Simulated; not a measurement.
We consider antifluorite K2Se, described by r²SCAN0 (PAW).

Numerical settings: plane-wave cutoff 520 eV, 6×6×6 k mesh, Fermi–Dirac smearing 0.01 eV, scalar-relativistic PAW data made under PBE.

Cell (relaxed with PBEsol):

```cif
data_K8Se4
_chemical_formula_sum 'K8 Se4'
_space_group_name_H-M_alt 'Fm-3m'
_space_group_IT_number 225
_space_group_name_Hall '-F 4 2 3'
_cell_length_a 7.60998
_cell_length_b 7.60998
_cell_length_c 7.60998
_cell_angle_alpha 90.000
_cell_angle_beta 90.000
_cell_angle_gamma 90.000
loop_
_atom_site_label
_atom_site_type_symbol
_atom_site_symmetry_multiplicity
_atom_site_Wyckoff_symbol
_atom_site_fract_x
_atom_site_fract_y
_atom_site_fract_z
_atom_site_occupancy
K1 K 8 c 0.25000 0.25000 0.25000 1
Se1 Se 4 a 0.00000 0.00000 0.00000 1
```
(The calculation used a cell of 3 atoms; values per cell refer to that cell.)

Problem. Give the computed band gap and smallest direct gap on the k points sampled.

Solution. 
- band gap = 3.93 eV (on the SCF k mesh) (indirect)
- smallest direct gap on the k points sampled = 4.07 eV

Note: cell and atoms aren't relaxed at this level (pressure 0.4 GPa).

Spin–orbit coupling is not included.

Cost on a shared machine: very roughly 4 core-minutes.

The program is a code for electronic structure.
